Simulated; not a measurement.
# A hop of the Ta vacancy in TaAs (I4_1md), neutral cell

Consider Ta vacancy in TaAs (I4_1md), neutral cell. The numbers are results of PBE, PAW (plane waves to 420 eV), not measurements.

Settings: 48 host sites, the relaxed PBE lattice, a 2×2×2 k-point mesh shifted by half a step, smearing 0.10 eV, spin-restricted, no image-charge correction. Static, classical nuclei. Spin-orbit coupling is left out. Forms of the defect that were not tried may lie lower.

Barriers: single points on a 3×4×3 k-point mesh shifted by half a step at the bands' geometries.

```csv
Route,Start site over the lowest site run (eV),Hop (Å),Forward barrier (eV),Backward barrier (eV),Neighbours at the start,Neighbours at the saddle,Saddle order,"Forward, on the band's own sampling (eV)"
one Ta atom jumps into the vacancy from a nearby Ta site,0.00,3.46,3.23,3.21,"As at 2.60, As at 2.62, 2 As at 2.63, 2 As at 2.66 Å","2 As at 2.48, 2 As at 2.70, 2 As at 2.87; Ta at 2.72 Å","not checked, on a symmetry element",3.26
```

All Ta sites are equivalent in the perfect crystal. The forward and backward barriers differ only because the 3×2×1 supercell has unequal sides along the two equivalent axes, so the difference is an artefact of the cell.

The path comes from a CI-NEB run.  A band can be held on a symmetry element, so unchecked saddle points there may be too high.
